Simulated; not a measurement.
Start from Li2Se in the anti-fluorite structure (space group Fm-3m, No. 225).

```yaml
crystal:
  lattice:
    - [0.00000, 3.00315, 3.00315]
    - [3.00315, 0.00000, 3.00315]
    - [3.00315, 3.00315, 0.00000]
  atoms:
    - { symbol: Li, position: [0.25000, 0.25000, 0.25000] }
    - { symbol: Li, position: [0.75000, 0.75000, 0.75000] }
    - { symbol: Se, position: [0.00000, 0.00000, 0.00000] }
```

Cartesian axes are those of the cell as printed.

All numbers come from PBE (plane waves to 420 eV, PAW, no spin-orbit coupling).

Base values:

The band gap is 2.98 eV and the electron mass comes out as 0.63 mₑ along k, 0.32 mₑ across (at X). The volume per atom comes out as 18.06 Å³.

The change: biaxial strain +3.00 %, plane normal [001], relaxed out of plane (Cartesian); in-plane vectors clamped, the third vector and the atoms free.

Task: Estimate the effect on the band gap.

Result: The band gap decreases by 0.15 eV to 2.83 eV.

Task: Predict the new electron mass.

Result: The electron mass changes from 0.63 mₑ along k, 0.32 mₑ across (at X) to 0.59 mₑ along k, 0.34 mₑ across (at X).

Task: Estimate the effect on the energy relative to the base.

Result: The energy rises by 7.3 meV/atom.

Task: What does the calculation give for the volume per atom after the change?

Result: The volume per atom increases by 0.82 Å³, from 18.06 Å³ to 18.88 Å³.

Effective masses come from finite differences of ±0.01 Å⁻¹. Along k means along the line from Γ to the band edge. Stability against distortions was not tested.

The program is a code for electronic structure.
